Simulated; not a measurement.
# The (11-1) surface of monoclinic HfO2 in its 1x1 cell (cut with top plane O, bottom plane O), relaxed from an ideal cut (the real face may reconstruct), outermost plane spacing 0.70 Å in the ideal cut (one of several cuts of this face), with 2 O a cell over the bulk's ratio, from a spin-polarised start (in the relaxation 2 Hf–O bonds formed)

Computed with PBE (plane waves to 420 eV, PAW).

Slab: 50 atoms, Hf16O34, 13.4 Å thick at the start; k 4x4x1, smearing 0.025 eV, dipole-corrected; all atoms relaxed; held to the start's symmetry, so lower structures may exist; spin-polarised from one start with parallel moments (other orders not tried), ending with about 4.0 μB a cell, a value that depends on the mesh; orders that need a larger cell were not tried, no spin-orbit, no U. Its gap by band count is narrow, 0.20 eV on this mesh, and the smearing reaches across it.

```yaml
ionisation potential (bulk valence edge below the top vacuum level): 7.29 eV
energy_released_by_relaxation: 1.84 eV
cost: about 4 core-hours (a rough figure)
```
